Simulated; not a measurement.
**Li2O, response to strain and stress**

Consider Li2O in the anti-fluorite structure (space group Fm-3m, No. 225; a = 4.626 Å). Axes: x, y, z lie along the cube axes.

Strains are applied to the cell and any free atomic positions relax; under biaxial strain the out-of-plane vector relaxes too; under stress the whole cell relaxes.

Calculations: PBE, no spin-orbit coupling.

Candidates:
(a) uniaxial stress, 5 GPa tension along z
(b) biaxial strain +1.98 %, plane normal [001], relaxed out of plane
(c) biaxial strain −1.02 %, plane normal [001], relaxed out of plane
(d) tensor shear ε_xz = −0.65 %

Notes on the quantities. energy relative to the base: free energy F.

Problem. Order them by energy relative to the base, lowest first.

Solution. (d) tensor shear ε_xz = −0.65 % (+0.3 meV/atom), (c) biaxial strain −1.02 %, plane normal [001], relaxed out of plane (+1.2 meV/atom), (a) uniaxial stress, 5 GPa tension along z (+3.3 meV/atom), (b) biaxial strain +1.98 %, plane normal [001], relaxed out of plane (+4.2 meV/atom)

Beyond what the load breaks, stability against distortions was not tested.
